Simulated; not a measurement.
**W interstitial in metastable polar orthorhombic ZrO2**

All values below come from PBE, PAW (plane waves to 420 eV). The supercell holds 96 host sites (2×2×2 repeats of a cell of 12 atoms), with a 2×2×2 shifted k-point sampling for the final energies. Site at the start: void with 2O nearest, no. 1. Energies of charged states are corrected for periodic images (point charge plus alignment at distant sites). Dielectric constants: PBE linear response of the host. These values are not converged in cell size to better than tenths of an eV.  Spin–orbit coupling is left out, which matters for these heavy elements. Each state is the lowest found from its start.

Formation energies E_f are given with the Fermi level at the valence-band maximum. Chemical conditions: Zr-rich (Δμ(W) = -0.22 eV, bounded by ZrW2 (Fd-3m); only phases computed here count, gases as isolated molecules at 0 K). Reference phases: W: bcc W.

The name describes the start; the neighbours show where the atoms ended.

Charges with a result: +1, 0. Others weren't obtained, and one of them could lie lower, also by skipping a charge.

```tsv
charge	moment (μB)	point group	largest move off a lattice site (Å)	neighbours of the last W atom of the defect at the end (Å)	image correction with alignment (eV)	E_f, Zr-rich (eV)	above the lowest spin state (eV)
+1	1.0	C1	0.40	O 2.07, O 2.08, O 2.10, O 2.11, O 2.14, O 2.21	0.41	3.99	0.00
+1	1.0	C1	0.40	O 2.07, O 2.08, O 2.10, O 2.11, O 2.14, O 2.21	0.41	3.99	0.00
0	0.0	C1	0.41	O 2.08, O 2.12, O 2.13, O 2.13, O 2.16, O 2.25	0.00	6.93	0.00
```

Point groups are those of the whole cell at tolerances of 0.03 and 0.1 Å ("near" where only the looser one holds); none is given for unsettled states.

Starting moments that weren't kept: charge +1 began with 5 μB and ended with 1.0; charge 0 began with 4 μB and ended with 0.0.

No usable result was obtained for charge +2, −1.

Transition levels above the valence-band maximum: ε(+1/0) = 2.94 eV. With a charge missing or unsettled, these needn't be thermodynamic levels.

Flagged in the runs: a host whose relaxation on this sampling wasn't shown to rest, a strain field that reaches the edge of the cell.
